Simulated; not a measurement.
Start of a relaxation of antipolar orthorhombic HfO2 with Zn and one O vacancy, 48 sites, prepared with a machine-learned potential:

```
CELL_PARAMETERS angstrom
     10.21160     0.00000     0.00000
      0.00000    10.09349     0.00000
      0.00000     0.00000     5.26872
ATOMIC_POSITIONS crystal
  Zn 0.39443 0.13410 0.44621
  Hf 0.86922 0.11722 0.46097
  Hf 0.11052 0.87204 0.51231
  Hf 0.61580 0.88321 0.53787
  Hf 0.37657 0.87802 0.98822
  Hf 0.87185 0.88728 0.96629
  Hf 0.12309 0.12498 0.06955
  Hf 0.62112 0.11061 0.03598
  Hf 0.13030 0.38539 0.53768
  Hf 0.62801 0.38218 0.53600
  Hf 0.37659 0.61022 0.46778
  Hf 0.87015 0.61440 0.46332
  Hf 0.12401 0.61539 0.03213
  Hf 0.62390 0.61427 0.03488
  Hf 0.37667 0.37748 0.95598
  Hf 0.87906 0.38353 0.96308
  O  0.50108 0.47639 0.26098
  O  0.00110 0.48393 0.25518
  O  0.00174 0.52511 0.73668
  O  0.50147 0.51875 0.74158
  O  0.25143 0.52595 0.75813
  O  0.75202 0.52216 0.76020
  O  0.24977 0.47684 0.23282
  O  0.75159 0.47951 0.23749
  O  0.74956 0.02101 0.73807
  O  0.24127 0.97503 0.26840
  O  0.74766 0.97775 0.25726
  O  0.99209 0.98183 0.25006
  O  0.50109 0.97301 0.24817
  O  0.48729 0.01442 0.77569
  O  0.01901 0.02047 0.76699
  O  0.30524 0.28982 0.62279
  O  0.81219 0.29120 0.62781
  O  0.19193 0.70793 0.36209
  O  0.68830 0.71126 0.37454
  O  0.44154 0.70933 0.13286
  O  0.94593 0.71957 0.13328
  O  0.06103 0.29294 0.87746
  O  0.55860 0.28469 0.86590
  O  0.05191 0.21719 0.37799
  O  0.57713 0.21236 0.36321
  O  0.44087 0.78091 0.63591
  O  0.93402 0.78867 0.62676
  O  0.19193 0.80404 0.85725
  O  0.69010 0.78813 0.87757
  O  0.30556 0.20748 0.10770
  O  0.81551 0.20945 0.12241
```

Level of theory: PBE (plane waves to 420 eV, PAW). Spin–orbit coupling is left out. Its k-point mesh 2×2×4, Fermi–Dirac width 0.01 eV.

Held fixed: nothing of the cell; free forces relaxed under 0.03 eV/Å.

Question: What does it relax into, and how much energy is released?

Answer: The energy falls by 0.072 eV, and the end has space group P1.

```
CELL_PARAMETERS angstrom
     10.18266    -0.02585    -0.01039
     -0.02555    10.11291     0.01654
     -0.00536     0.00863     5.27083
ATOMIC_POSITIONS crystal
  Zn 0.39460 0.13475 0.45516
  Hf 0.86978 0.11760 0.46261
  Hf 0.11029 0.87250 0.50802
  Hf 0.61655 0.88341 0.53708
  Hf 0.37700 0.87690 0.98689
  Hf 0.87264 0.88817 0.96436
  Hf 0.12337 0.12615 0.06928
  Hf 0.61936 0.11035 0.03698
  Hf 0.12970 0.38687 0.53806
  Hf 0.62778 0.38145 0.53693
  Hf 0.37762 0.60953 0.46801
  Hf 0.87077 0.61409 0.46220
  Hf 0.12498 0.61612 0.03165
  Hf 0.62458 0.61349 0.03399
  Hf 0.37574 0.37684 0.95878
  Hf 0.87817 0.38347 0.96441
  O  0.50052 0.47404 0.26225
  O  0.00109 0.48354 0.25468
  O  0.00232 0.52708 0.73562
  O  0.50235 0.51845 0.74146
  O  0.25234 0.52656 0.75982
  O  0.75279 0.52305 0.76160
  O  0.24956 0.47563 0.23247
  O  0.75112 0.47810 0.23769
  O  0.74761 0.02321 0.73985
  O  0.24157 0.97273 0.26989
  O  0.74852 0.97581 0.26045
  O  0.99258 0.98374 0.24377
  O  0.50117 0.97133 0.24639
  O  0.48223 0.01779 0.77148
  O  0.01990 0.02320 0.75940
  O  0.30627 0.28969 0.62380
  O  0.81480 0.29239 0.62678
  O  0.19090 0.70614 0.36493
  O  0.68634 0.71007 0.37423
  O  0.44003 0.70685 0.13062
  O  0.94520 0.71981 0.13237
  O  0.06258 0.29393 0.87682
  O  0.56050 0.28535 0.86976
  O  0.05384 0.21776 0.37679
  O  0.57836 0.20978 0.36832
  O  0.43994 0.78072 0.63673
  O  0.93107 0.78995 0.62561
  O  0.19108 0.80777 0.85595
  O  0.68880 0.78890 0.87769
  O  0.30832 0.20334 0.10765
  O  0.81460 0.20903 0.12219
```
